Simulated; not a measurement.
Consider CsPbBr3 in the cubic perovskite structure (space group Pm-3m, No. 221).

```
CELL_PARAMETERS angstrom
      5.87207     0.00000     0.00000
      0.00000     5.87207     0.00000
      0.00000     0.00000     5.87207
ATOMIC_POSITIONS crystal
  Cs 0.00000 0.00000 0.00000
  Pb 0.50000 0.50000 0.50000
  Br 0.00000 0.50000 0.50000
  Br 0.50000 0.50000 0.00000
  Br 0.50000 0.00000 0.50000
```

The values are results of PBEsol, PAW, 420 eV (no SOC), not measurements.

One change was made to it. Results:

The band gap goes from 1.43 eV to zero; the volume per atom drops by 19.101 Å³ to 21.39 Å³.

Task: Which change produced these results?
A. pressure 60 GPa
B. pressure −1 GPa
C. pressure 1.8 GPa

Result: A, pressure 60 GPa. For comparison, the band gap in the other runs: pressure 1.8 GPa gives 1.11 eV; pressure −1 GPa gives 1.63 eV.

A case with no gap was solved on a k-mesh chosen for an insulator, which is coarse for it. Spin-orbit coupling, missing from the scalar runs, can matter with Pb. Load acts through the strain it causes; cell and atoms are relaxed under it. Whether these cells are dynamically stable was not tested. Competing high-pressure phases were not computed. All final runs are without spin polarisation. Many cubic perovskites are stable only at high temperature; tilts and polar distortions were not tested. This is not the structure that CsPbBr3 has at room temperature and ambient pressure. The zero or small gap of CsPbBr3 under pressure 60 GPa can change with the level of theory.
